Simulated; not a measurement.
# Be, response to strain

Take Be in the hcp (Mg type) structure (space group P6_3/mmc, No. 194; relaxed with 0.1 eV smearing) as the base.

```xyz
2
Lattice="2.2627 0.0000 0.0000 -1.1314 1.9596 0.0000 0.0000 0.0000 3.5664" Properties=species:S:1:pos:R:3 pbc="T T T"
Be     1.1314     0.6532     2.6748
Be     0.0000     1.3064     0.8916
```

Cartesian axes are those of the cell as printed.

Strains are applied to the cell and any free atomic positions relax.

Computed with Kohn–Sham DFT with the PBE functional, run with PAW and 420 eV plane waves, without spin-orbit coupling.

Candidates:
(a) tensor shear ε_xz = +2.00 %
(b) tensor shear ε_xz = +1.14 %
(c) tensor shear ε_xz = +1.71 %
(d) tensor shear ε_xz = +0.57 %

Notes on the quantities. energy relative to the base: free energy F.

Task: Order them by energy relative to the base, lowest first.

Result: (d) tensor shear ε_xz = +0.57 % (+0.5 meV/atom), (b) tensor shear ε_xz = +1.14 % (+2.1 meV/atom), (c) tensor shear ε_xz = +1.71 % (+4.8 meV/atom), (a) tensor shear ε_xz = +2.00 % (+6.5 meV/atom)

Stability against distortions was not tested.
